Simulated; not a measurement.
Effect of biaxial strain −4.66 %, plane normal [110], relaxed out of plane on Yb

Take Yb in the fcc (Cu type) structure (space group Fm-3m, No. 225; a = 5.069 Å, relaxed at the PBEsol level, which makes the cell much smaller than the measured one) as the base. Axes: x, y, z lie along the cube axes.

One thing is altered: biaxial strain −4.66 %, plane normal [110], relaxed out of plane (Cartesian); in-plane vectors clamped, the third vector and the atoms free.

Level of theory: plane-wave PAW DFT at the PBEsol level (unnamed code 420 eV), no spin-orbit coupling. Γ-centred 16×16×16 mesh, Fermi–Dirac width 0.05 eV.

| quantity | base | changed | shift |
|---|---|---|---|
| space group | Fm-3m (No. 225) | Immm (No. 71) | – |
| shortest interatomic distance | 3.584 Å | 3.417 Å | -0.167 Å |
| energy relative to the base (free energy F) | 0 meV/atom | +23 meV/atom | +23 meV/atom |
| pressure (mean of the normal stresses, compression positive) | 0.0 GPa | 1.7 GPa | +1.7 GPa |
| band gap | zero | zero | – |
| out-of-plane strain (rough) | – | +2.32 % | – |
| mean in-plane stress (compression positive) (rough) | – | +2.6 GPa | – |

Final structure (turned so that z lies along the plane normal):

```
Yb
1.0
    3.41741     0.00000     0.00000
    0.00000     4.83295     0.00000
    1.70871     2.41648     1.83374
Yb
1
Direct
  0.00000   0.00000   0.00000
```

The state of the 4f shell was not checked for lower solutions. Without a gap, meshes like the base's 16×16×16 leave anisotropic stresses uncertain by several tenths of a GPa, and small strain energies with them. No phonon test of stability was made. Seeded moments were not kept for the base. All final runs are without spin polarisation.
